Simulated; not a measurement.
AlN (zinc blende; a metastable form), cell Al32N32, with the crystal as the starting point [in the run: it stayed crystalline; mean temperature 2127 K (target 2100 K)]; MD at a mean temperature of 2127 K and a mean pressure of -1.2 GPa, 2.4 ps sampled (in preparation the cell's shape was held), k-points: Γ only, no spin polarisation or spin-orbit coupling.

Prepared at the same level. The cell wasn't fully relaxed to the target pressure: the run's mean is -1.2 GPa. On the run's last frame a denser k-mesh moved the forces by 0.030 eV/Å rms, the static pressure by 0.23 GPa and the free energy by -16 meV/atom, which is about how far such values are converged. Warnings of the run: stress scf threshold loose, symmetry auto disabled.

### Question
Give the N-Al-N angle; first peak of g(Al-Al) at the level PBE.

### Answer

| Quantity | Value |
|---|---|
| N-Al-N angle | mean 109°, spread 8°, most frequent near 110° |
| first peak of g(Al-Al) | 3.14 Å, height 4.9 |
